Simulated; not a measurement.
GaP: strain along the normal

GaP (zinc blende, F-43m, 20.865 Å³/atom at rest) under an equal strain ε in the (111) plane with the normal axis free, as in a coherent film. PBE in a plane-wave DFT program (PAW, default set), 420 eV, 10×10×10 Γ-centred mesh, Fermi-Dirac smearing 0.05 eV; ions are relaxed within the symmetry of each cell.

Here s stands for strain and y for normal strain.

| strain (%) | normal strain (%) |
|---|---|
| -1.25 | 0.54 |
| -0.83 | 0.36 |
| -0.42 | 0.18 |
| 0.00 | 0.00 |
| 0.42 | -0.17 |
| 0.83 | -0.34 |
| 1.25 | -0.50 |
| 2.50 | ? |

Question: Fit y against s with a straight line, and predict the withheld value at s = 2.50.

Answer: Means: s 0, y 0.010. About the means, the sum of products is -2.0280 and the sum of squares of s is 4.8556; the slope is their ratio. Least squares gives y = 0.010 - 0.4177·s. Residuals (row less fit): 0.008, 0.003, -0.005, -0.010, -0.005, -0.003, 0.012; standard error 0.009 (degrees of freedom: 5). The slope, -0.42 ± 0.00, is the elastic response of the normal axis. At the withheld row, y = 0.010 - 0.4177 × 2.50 = -1.034%. The calculation gives -0.98%, 0.054% above the prediction (3.6 % of the range of y in the table). The row lies outside the fitted rows, so this is an extrapolation. From the scatter of the fitted rows alone, a prediction at this place has a standard error of 0.014%, so the miss is 3.9 times that.

One order more, fitted to all 13 runs of the series, follows each within 0.01, so the miss is the next term of a smooth law. Rows are the converged runs of the series near zero and its far end; series whose fitted rows scatter by over a few per cent of the range, as at a crossing or softening among them, aren't shown in this form. Most that stay on the fit to the last digits aren't either.
